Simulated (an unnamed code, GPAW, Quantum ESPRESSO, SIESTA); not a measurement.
**NbIr (P4/mmm, 2 atoms in the cell) computed with different codes at matched settings**

Relaxation of cell and atoms.

```yaml
crystal:
  lattice:
    - [2.87823, 0.00000, 0.00000]
    - [0.00000, 2.87823, 0.00000]
    - [0.00000, 0.00000, 3.87415]
  atoms:
    - { symbol: Nb, position: [0.50000, 0.50000, 0.50000] }
    - { symbol: Ir, position: [0.00000, 0.00000, 0.00000] }
```

Shared settings, as the unnamed code writes them: kpoints.mp_grid.grid = 9 9 7; scf.occupations.method = fermi_dirac; scf.occupations.width = 0.0073 Ry. Potentials and cutoffs stand in the table.

```
code                                                                                                                                 model  final volume (Å³/atom)       cutoff
----------------  ------------------------------------------------------------------------------------------------------------------------  ----------------------  -----------
SIESTA            LDA PW92, numerical atomic orbitals DZP, PseudoDojo LDA standard norm-conserving potentials (rewritten from UPF to PSML)                   15.28  grid 350 Ry
GPAW                                                                         LDA (Perdew-Wang 92), GPAW PAW datasets LDA (gpaw-data 1.0.1)                   15.18       550 eV
unnamed                                                                                                LDA (PW92), PAW files made with PBE                   15.28      default
Quantum ESPRESSO                                                    LDA (PW92), PseudoDojo standard norm-conserving (LDA) pseudopotentials                   15.27        85 Ry
```

On the unnamed code's run: spin-orbit coupling is off. Spin polarisation is off.

The spread over the programs that give each value: final volume within 0.10 Å³/atom.

SIESTA uses small atom-centred bases, whose incompleteness enters pressures, forces and empty levels differently from a plane-wave cutoff. The programs treat the finite-basis stress differently while the cell relaxes: the unnamed code adds an estimate of it.

The starting cell comes from a database of computed structures (which also holds hypothetical and non-ambient phases and stackings), without a prior relaxation at this level.

Keys are those of the unnamed code.
